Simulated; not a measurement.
Band offsets of CdS less MgSe at a (001) junction, both in the zinc blende type (MgSe and CdS held in this type, which need not be the stable form) on the lattice of CdS, plain interfaces, from a 6/6 superlattice relaxed at PBE. Its two interfaces are unlike, one with Se–Cd bonds and the other with S–Mg bonds, so the offsets aren't those of either one alone. Every level ran on that geometry; hybrids on coarser meshes.

Levels used, each named beside its values: PBE (plane waves to 420 eV, PAW); HSE06 (plane waves to 420 eV, PAW). Geometries and values that name no level are of the first. No spin–orbit coupling; PBE gaps are too small against experiment. Its k-point mesh 6×6×1, Fermi–Dirac width 0.01 eV. HSE06 ran on meshes of its own (5×5×3, 5×5×4, 4×4×1); its edges and gaps are taken over the mesh and over extra points off it, mostly where PBE has its edges.

```
level                     valence offset (eV)  conduction offset (eV)  alignment
------------------------  -------------------  ----------------------  ---------
PBE                                     +0.27                       –          –
HSE06 edges, PBE line-up                  ___                     ___        ___
HSE06                                     ___                     ___          –
```

Q: Some entries are withheld; supply them.

A: 
- HSE06 edges, PBE line-up, valence offset (eV): +0.28
- HSE06 edges, PBE line-up, conduction offset (eV): -1.19
- HSE06 edges, PBE line-up, alignment: type I
- HSE06, valence offset (eV): +0.23
- HSE06, conduction offset (eV): -1.24

Against the last row, PBE's valence offset differs by +0.04 eV (PBE less that row).
